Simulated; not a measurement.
SnS, pressure series

Consider SnS in the GeS type structure (space group Pnma, No. 62; a = 11.155 Å, b = 4.000 Å, c = 4.261 Å).

Cell and atoms are relaxed at each pressure.

Method: PBE-D3(BJ), without spin-orbit coupling.

Candidates:
(a) pressure −1 GPa
(b) pressure 4.5 GPa
(c) pressure 30 GPa
(d) pressure 2.1 GPa

For the base:

| Property | Value |
|---|---|
| Band gap | 0.70 eV |

Problem. Order them by band gap, highest first.

Solution. (a) pressure −1 GPa (0.81 eV), (d) pressure 2.1 GPa (0.45 eV), (b) pressure 4.5 GPa (0.13 eV), (c) pressure 30 GPa (zero)

The mesh was chosen for an insulator and is coarse for the gapless case. Load acts through the strain it causes; cell and atoms are relaxed under it. No phonon test of stability was made. No other phases were tried under pressure. The final runs are not spin-polarised. Along this pressure series the structure jumps between pressure 9 GPa and pressure 15 GPa; cells beyond that are another form of it. A zero or small gap of SnS under pressure 4.5 GPa and SnS under pressure 30 GPa can be the functional's error rather than a property of the material.
